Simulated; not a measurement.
Take SrHfO₃ (space group I4/mcm, No. 140; a = 5.714 Å, c = 8.271 Å; a cell from a computed database, its experimental status unchecked) as the base. Axes: x, y, z lie along a, b, c of the conventional cell.

The values are results of DFT with PBEsol, PAW potentials and a 420 eV plane-wave cutoff, scalar-relativistic without spin-orbit coupling, not measurements.

Before the change:

- Gap character: nearly direct at Γ (the valence-band top lies slightly off Γ; gap 4.089 eV, smallest direct gap 4.092 eV)

Modification: biaxial strain +1.83 %, plane normal [001], relaxed out of plane (Cartesian); in-plane vectors clamped, the third vector and the atoms free.

Question: What does the calculation give for the in-plane stress, ratio −ε⊥/ε∥, energy relative to the base and gap character after the change?

Answer: The mean in-plane stress (compression positive) comes out as -5.3 GPa; the ratio −ε⊥/ε∥ amounts to 0.45; the energy rises by 8.5 meV/atom; the gap character goes from nearly direct at Γ to clearly indirect, X → Γ.

With Hf present, leaving out spin-orbit coupling can change the band edges. Whether these cells are dynamically stable was not tested.
